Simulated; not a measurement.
System: TeO2 (Pbca, No. 61; start mp-2125; cell taken from a computed entry). Method: PBE-D3(BJ) (PAW).

Question: Predict the interlayer binding energy, layer repeat distance and gap between the layers.

Answer: 
* **interlayer binding energy**: 32.4 meV/Å²
* **layer repeat distance**: 5.922 Å
* **gap between the layers**: 1.805 Å

Note: the relaxation could not lower the start's symmetry, so the cell can be a saddle point above a distorted one.

Spin–orbit coupling is not included.

Computed values are for the static lattice.

It cost roughly 50 core-minutes of CPU time.

A start named mp-… is a Materials Project structure, which need not be a measured phase.
